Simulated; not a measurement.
For BeF2 (P3₁21, No. 152), PBE (plane waves, PAW) gives:

- lattice parameter a: 4.846 Å
- lattice parameter c: 5.300 Å
- cohesive energy: 5.27 eV/atom

### Question
What does HSE06 (plane waves, PAW) give for the same quantities?

### Answer

- lattice constant a: 4.783 Å (decreases by 1.3 %)
- lattice parameter c: 5.237 Å (shrinks by 1.2 %)
- cohesive energy: 5.17 eV/atom (drops by 0.10 eV/atom)

Changes are worked out from the printed values.

Unless a cell is named, each level is at its own relaxed cell (PBE 11.98, HSE06 11.53 Å³/atom).

The program's density-functional and Hartree–Fock values are scalar-relativistic unless marked +SOC, with PAW data made under PBE.
